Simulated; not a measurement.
Start from BAs in the zinc blende structure (space group F-43m, No. 216; a = 4.8093 Å). Axes: x, y, z lie along the cube axes.

All numbers come from PBE, scalar-relativistic without spin-orbit coupling.

One thing is altered: the cell is stretched by 1.50 % along z with no lateral relaxation, atoms relaxed at fixed cell.

What does the calculation give for the stress after the change?

The stress (xx, yy, zz, yz, xz, xy; compression positive) is (-0.88, -0.88, -3.93, 0.00, 0.00, 0.00) GPa.

The cells carry an imposed strain or load. Stability against distortions was not tested.
